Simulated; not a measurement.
Consider a (110) superlattice of 7 layers of Ge and 7 of CdS (both in the zinc blende type), in-plane lattice that of Ge; the cell holds Ge14Cd7S7 (CdS held in this type, which need not be the stable form); the substrate's cell, relaxed on its own mesh, departs from cubic by 0.3 %. Offsets are the edge of CdS less that of Ge.

Methods: PBE (plane waves to 420 eV, PAW); HSE06 (plane waves to 420 eV, PAW); HSE06 with spin-orbit coupling (plane waves to 420 eV, PAW). Geometries and values that name no level are of the first. Values not marked SOC have no spin–orbit coupling; PBE gaps are too small against experiment. Its k-point mesh 8×6×1, Fermi–Dirac width 0.01 eV. HSE06 ran on meshes of its own (4×3×1, 5×4×5, 4×3×4); its edges and gaps are taken over the mesh and over extra points off it, mostly where PBE has its edges.

Predict its period, gap and band alignment.


* **period**: 29.40 Å
* **in-plane lattice vector**: 4.078 Å
* **strain of bulk CdS held on this lattice, in plane and along the normal**: -2.68 and -2.95 %, then +2.86 %
* **PBE gap of the superlattice over the mesh and listed points off it**: under 0.05 eV
* **HSE06 gap of the superlattice over the mesh and listed points off it**: 0.33 eV
* **HSE06+SOC gap of the superlattice over the mesh and listed points off it**: 0.30 eV
* **valence offset with the HSE06 line-up**: -1.88 eV
* **conduction offset with the HSE06 line-up**: -0.13 eV
* **valence offset (HSE06+SOC)**: -1.95 eV
* **conduction offset (HSE06+SOC)**: -0.15 eV
* **alignment (HSE06+SOC)**: type II (staggered)
